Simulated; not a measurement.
Y, response to strain

Take Y in the hcp (Mg type) structure (space group P6_3/mmc, No. 194; relaxed with 0.1 eV smearing) as the base.

```yaml
crystal:
  lattice:
    - [3.65235, 0.00000, 0.00000]
    - [-1.82617, 3.16303, 0.00000]
    - [0.00000, 0.00000, 5.70294]
  atoms:
    - { symbol: Y, position: [0.66667, 0.33333, 0.75000] }
    - { symbol: Y, position: [0.33333, 0.66667, 0.25000] }
```

Cartesian axes are those of the cell as printed.

Strains are applied to the cell and any free atomic positions relax.

Method: Kohn–Sham DFT with the PBE functional, run with PAW and 420 eV plane waves, no SOC.

Notes on the quantities. energy relative to the base: free energy F.

```csv
uniaxial strain ε_xx (%),energy relative to the base (meV/atom)
-3,7.2
-2.5,?
-2,3.2
-1.5,1.8
-1,0.8
-0.5,0.2
0,0.0
```

Task: Fit ΔE = Aε² + Bε³ (ε in %) to the rows shown and predict the withheld row.

Result: Least squares on the printed values gives A = 0.800 and B = 1.3e-17 meV/atom (largest residual 0.0 meV/atom); this predicts 5.0 meV/atom, and the run gives 5.0 meV/atom, in agreement.

No phonon test of stability was made. All final runs are without spin polarisation.
